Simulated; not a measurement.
Results of PBE (plane waves, PAW) for SiO2 (C2/c, No. 15).

Run with plane-wave cutoff 500 eV, 8×8×6 k mesh (along the axes of the cell as run), Fermi–Dirac smearing 0.05 eV, scalar-relativistic PAW data made under PBE.

Cell (relaxed at this level):

O$_{2}$Si is taken in the monoclinic space group C2/c (No. 15), Pearson symbol mS48. Conventional cell: a = 7.262 Å, b = 12.534 Å, c = 7.245 Å, α = 90.00°, β = 120.01°, γ = 90.00°. Si1 on 8f is surrounded by 4 O at 1.618–1.637 Å (tetrahedral). Si2 on 8f sees 4 O at 1.625–1.635 Å (tetrahedral). O1 on 4c sees 2 Si at 1.618 Å (linear). O2 on 4e has 2 Si at 1.629 Å (bent). O3 on 8f has 2 Si at 1.631 Å (bent). O4 on 8f is surrounded by 2 Si at 1.625–1.629 Å (bent). O5 on 8f sees 2 Si at 1.635–1.637 Å (bent). (Neighbours: up to the widest gap in distance over summed covalent radii, below 1.35, at either atom.)
(The calculation used a cell of 24 atoms; values per cell refer to that cell.)

Problem. Give the computed band gap.

Solution. 
- band gap: 5.55 eV (on the SCF k mesh)

Note: the relaxation could not lower the start's symmetry, so the cell can be a saddle point above a distorted one.

The computed numbers hold no vibrational or temperature effects.
